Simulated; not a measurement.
**Pressure series in ZnGeP2**

Take ZnGeP2 in the chalcopyrite structure (space group I-42d, No. 122; a = 5.4999 Å, c = 10.8447 Å) as the base.

Cell and atoms are relaxed at each pressure.

The values are results of Kohn–Sham DFT with the PBE functional, run with PAW and 420 eV plane waves, no spin-orbit coupling, not measurements.

| pressure (GPa) | volume per atom (Å³/atom) |
|---|---|
| -2 | 21.097 |
| -1 | 20.786 |
| 0 | 20.503 |
| 2.1 | 19.964 |
| 4.5 | ? |
| 9 | 18.606 |
| 15 | 17.732 |
| 22.5 | 16.874 |
| 30 | 16.184 |

Problem. Fit the third-order Birch–Murnaghan form P(V) = (3B₀/2)[(V₀/V)^(7/3) − (V₀/V)^(5/3)]·[1 + (3/4)(B₀′ − 4)((V₀/V)^(2/3) − 1)] (squares taken in P) to the rows shown and predict the withheld row.

Solution. Least squares on the printed values gives V₀ = 20.502 Å³/atom, B₀ = 74.7 GPa, B₀′ = 4.4; this predicts 19.435 Å³/atom, and the run gives 19.433 Å³/atom, 0.002 lower.

Load acts through the strain it causes; cell and atoms are relaxed under it. Stability against distortions was not tested. Competing high-pressure phases were not computed.
